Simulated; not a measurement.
Starting structure for a constructed model of the (0001) surface of hcp Ru, (√3x√3)R30° layer of Se, one a cell, on the site that continues the host's stacking (bottom of the slab: a bare face, its two planes held).

```xyz
19
Lattice="4.0821 2.3568 0.0000 -4.0821 2.3568 0.0000 0.0000 0.0000 29.5000" Properties=species:S:1:pos:R:3 pbc="T T T"
Ru     1.3607     0.7856     8.2370
Ru     0.0000     3.1424     8.2370
Ru    -1.3607     0.7856     8.2370
Ru     0.0000     1.5712    10.3835
Ru     2.7214     1.5712    10.3835
Ru    -2.7214     1.5712    10.3835
Ru     1.3607     0.7856    12.5300
Ru     0.0000     3.1424    12.5300
Ru    -1.3607     0.7856    12.5300
Ru     0.0000     1.5712    14.6766
Ru     2.7214     1.5712    14.6766
Ru    -2.7214     1.5712    14.6766
Ru     1.3607     0.7856    16.8231
Ru     0.0000     3.1424    16.8231
Ru    -1.3607     0.7856    16.8231
Ru     0.0000     1.5712    18.9696
Ru     2.7214     1.5712    18.9696
Ru    -2.7214     1.5712    18.9696
Se     1.3607     0.7856    21.2630
```

Computed with PBE (plane waves to 420 eV, PAW).

Slab: 19 atoms, 13.0 Å thick at the start with caps and adatoms (thin: gaps and levels are the slab's own); k 9x9x1, smearing 0.1 eV, dipole-corrected; 6 atoms held, the rest relaxed; symmetry of the start imposed; no spin, no spin-orbit, no U. Held atoms (counted from 1): 1, 2, 3, 4, 5, 6.

Which atoms move most when this structure relaxes, how far, and what energy is gained?

the energy falls by 0.85 eV. It is one candidate, not shown to be the stable structure of the face. Moves over a fifth of the largest (Å, atoms counted from 1):

| atom | Δx | Δy | Δz |
|---|---|---|---|
| Se19 | 0.00 | 0.00 | -0.44 |

Path of the relaxation:

```tsv
step	E − E_final (eV)	largest force component (eV/Å)
1	0.851	3.208
2	0.220	1.952
3	0.019	0.283
4	0.001	0.056
5	0.000	0.013
```
